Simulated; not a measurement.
The parent structure is ZrO$_{2}$ (space group P4_2/nmc, No. 137; a = 3.6208 Å, c = 5.2843 Å). Axes: x, y, z lie along a, b, c of the conventional cell.

All numbers come from PBE/PAW, no spin-orbit coupling, earlier PAW set.

Base values:

```
Item                            Result
-----------------------------  -------
Band gap                       4.04 eV
Shortest interatomic distance  2.077 Å
```

The change: the cell is compressed by 3.16 % along x with no lateral relaxation, atoms relaxed at fixed cell.

Q: Estimate the effect on the band gap.

A: The band gap grows by 0.07 eV to 4.11 eV.

Q: Estimate the effect on the shortest interatomic distance.

A: The shortest interatomic distance drops by 0.028 Å, from 2.077 Å to 2.049 Å.

The cells carry an imposed strain or load. Stability against distortions was not tested. This is not the structure that ZrO2 has at room temperature and ambient pressure.
